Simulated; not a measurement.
free sheet of monolayer 1T SnS2: Sn16S32, 3 atomic planes, area 190 Å², cell height 16.0 Å with vacuum; both faces free, started from the relaxed sheet, in-plane cell fixed at 1.000 times the relaxed lattice. Calculation: PBE (plane waves, PAW). Mean temperature 291 K, 10.0 ps sampled after 4.5 ps of Langevin dynamics; k-points: Γ only; no spin polarisation or spin-orbit coupling.

A denser in-plane k-mesh moves the forces of one frame by 0.02 eV/Å rms. Bonds are counted up to S-Sn 3.12 Å; heights count from the centre of mass. The cell (4×4 unit cells) leaves out longer ripples of the free sheet, so the normal motion holds for this cell size and would be larger in a wider one.

| plane (from the bottom) | atoms | start height (Å) | mean height (Å) | spread of site heights (Å) | rms motion, normal (Å) | rms motion, in plane (Å) | in-plane shift from the start (Å) | coordination |
|---|---|---|---|---|---|---|---|---|
| 1 | S16 | -1.48 | -1.48 | 0.00 | 0.12 | 0.09 | 0.00 | 3.0 |
| 2 | Sn16 | 0.00 | ___ | ___ | ___ | ___ | ___ | ___ |
| 3 | S16 | 1.48 | ___ | ___ | ___ | ___ | ___ | ___ |

### Question
What belongs in the gaps?

### Answer

- 3, mean height (Å): 1.48
- 3, spread of site heights (Å): 0.00
- 3, rms motion, normal (Å): 0.12
- 3, rms motion, in plane (Å): 0.09
- 3, in-plane shift from the start (Å): 0.00
- 3, coordination: 3.0
- 2, mean height (Å): 0.00
- 2, spread of site heights (Å): 0.01
- 2, rms motion, normal (Å): 0.15
- 2, rms motion, in plane (Å): 0.07
- 2, in-plane shift from the start (Å): 0.00
- 2, coordination: 6.0
